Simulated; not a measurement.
A computed series for CsCl: response to strain

Take CsCl in the CsCl type structure (space group Pm-3m, No. 221) as the base.

```
CELL_PARAMETERS angstrom
      4.20527     0.00000     0.00000
      0.00000     4.20527     0.00000
      0.00000     0.00000     4.20527
ATOMIC_POSITIONS crystal
  Cs 0.00000 0.00000 0.00000
  Cl 0.50000 0.50000 0.50000
```

Cartesian axes are those of the cell as printed.

Strains are applied to the cell and any free atomic positions relax; under biaxial strain the out-of-plane vector relaxes too.

Levels (PAW): PBE (420 eV, without spin-orbit coupling); r2SCAN (500 eV, spin-orbit coupling left out).

The base cell above is that of PBE; each level relaxes its own structures.

| case | shift of the gap caused by the change, PBE | shift of the gap caused by the change, r2SCAN |
|---|---|---|
| biaxial strain −0.56 %, plane normal [001], relaxed out of plane | +0.03 eV | -0.03 eV |
| biaxial strain +2.21 %, plane normal [001], relaxed out of plane | -0.22 eV | -0.17 eV |
| isotropic strain −3.45 % | +0.35 eV | -0.12 eV |
| uniaxial strain ε_xx = +1.90 % | -0.10 eV | -0.06 eV |
| uniaxial strain ε_yy = −2.64 % | +0.05 eV | -0.12 eV |
| uniaxial strain ε_yy = +2.51 % | -0.14 eV | -0.10 eV |
| tensor shear ε_xy = −3.05 % | -0.01 eV | -0.03 eV |
| tensor shear ε_yz = −0.75 % | 0.00 eV | -0.01 eV |
| strain tensor (xx, yy, zz, yz, xz, xy) = (−1.37, +0.27, +0.82, +0.97, −1.25, −0.89) % | -0.03 eV | -0.07 eV |
| strain tensor (xx, yy, zz, yz, xz, xy) = (+0.24, +3.12, +0.24, −0.87, −1.16, +2.58) % | -0.18 eV | -0.15 eV |
| tensor shear ε_xz = +2.16 % | -0.01 eV | -0.02 eV |

The two levels differ by at most about 0.47 eV. They disagree on the order of isotropic strain −3.45 % and biaxial strain −0.56 %, plane normal [001], relaxed out of plane and of 14 more pairs.

No phonon test of stability was made.
